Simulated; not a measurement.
Starting structure for a constructed model of the (111) surface of fcc Pt, a pseudomorphic layer of Ru in the host's stacking (bottom of the slab: a bare face, its two planes held).

```yaml
crystal:
  lattice:
    - [2.80721, 0.00000, 0.00000]
    - [-1.40361, 2.43112, 0.00000]
    - [0.00000, 0.00000, 30.00000]
  atoms:
    - { symbol: Pt, position: [0.33333, 0.66667, 0.26811] }
    - { symbol: Pt, position: [0.66667, 0.33333, 0.34451] }
    - { symbol: Pt, position: [0.00000, 0.00000, 0.42092] }
    - { symbol: Pt, position: [0.33333, 0.66667, 0.49732] }
    - { symbol: Pt, position: [0.66667, 0.33333, 0.57372] }
    - { symbol: Pt, position: [0.00000, 0.00000, 0.65012] }
    - { symbol: Ru, position: [0.33333, 0.66667, 0.73189] }
```

These are PBE (plane waves to 420 eV, PAW) values and carry that method's errors.

Slab: 7 atoms, 13.9 Å thick at the start; k 15x15x1, smearing 0.1 eV, dipole-corrected; 2 atoms held, the rest relaxed; start symmetry kept, larger cells not searched; no spin, no spin-orbit, no U. Held atoms (counted from 1): 1, 2.

Q: Which atoms move most when this structure relaxes, how far, and what energy is gained?

A: the energy falls by 0.33 eV. In PBE it is, or lies within 0.01 eV a 1x1 cell of, the lowest of the 2 structures of its composition computed so far; larger cells were not tried. Moves over a fifth of the largest (Å, atoms counted from 1):

| atom | Δx | Δy | Δz |
|---|---|---|---|
| Ru7 | 0.00 | 0.00 | -0.30 |

Path of the relaxation:

```tsv
step	E − E_final (eV)	largest force component (eV/Å)
1	0.333	1.608
2	0.024	0.521
3	0.004	0.250
4	0.000	0.036
5	0.000	0.001
```
